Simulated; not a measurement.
Phonon-limited resistivity of CuZn (Pm-3m) against temperature in μΩ·cm, PBEsol, DFPT electron-phonon coupling, linearised Boltzmann equation, harmonic crystal at a fixed cell.

```tsv
T	ρ
50 K	0.36
77 K	[?]
100 K	1.20
150 K	2.0
200 K	[?]
250 K	3.6
273 K	4.0
300 K	[?]
350 K	5.2
400 K	6.0
500 K	7.5
```

Task: What belongs in the gaps?

Result: 
- 77 K, ρ: 0.80
- 200 K, ρ: 2.8
- 300 K, ρ: 4.4

A metal at this level (no band gap). Only scattering by harmonic phonons is included (no impurities, grain boundaries, electron-electron scattering or thermal expansion). Spin-orbit coupling is left out. The squared frequency of the phonon mode least converged on the k mesh is uncertain by 23 %. Halving the electron mesh (28x28x28) moves the resistivity by up to 9 %. Smearing 0.20 eV; phonons on a 5x5x5 q mesh, which this run doesn't test and which matters most at low temperature.
